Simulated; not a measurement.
Take MoTe₂ in the 2H-MoS2 type structure (space group P6_3/mmc, No. 194; a = 3.542 Å, c = 14.182 Å; layered, stacked along the Cartesian z axis) as the base.

The other end (x = 1) is MoS2 (space group P6_3/mmc, No. 194; layered, stacked along the Cartesian z axis): 18.08 Å³/atom, gap 1.01 eV.

Level of theory: plane-wave PAW DFT at the r2SCAN+rVV10 level (unnamed code 500 eV), no SOC, earlier PAW set.

S replaces a fraction x of Te; each row is one arrangement (x, atoms in the cell, starting space group or random), fully relaxed.

One change was made to it. Results:

```csv
quantity,base,after
volume per atom,25.68 Å³,19.81 Å³
band gap,0.87 eV,0.34 eV
```

### Question
Name the change that was made.
A. x(S) = 0.125, 12 atoms, P3m1
B. x(S) = 0.75, 12 atoms, P-3m1
C. x(S) = 0.875, 12 atoms, P3m1

### Answer
B, x(S) = 0.75, 12 atoms, P-3m1. For comparison, the band gap in the other runs: x(S) = 0.125, 12 atoms, P3m1 gives zero; x(S) = 0.875, 12 atoms, P3m1 gives 0.13 eV.

These are small ordered cells, not random alloys; other orderings at the same x differ. With Te present, leaving out spin-orbit coupling can change the band edges. No phonon test of stability was made. The final runs are not spin-polarised. The zero or small gap of Mo4Te7S and Mo4TeS7 can change with the level of theory.
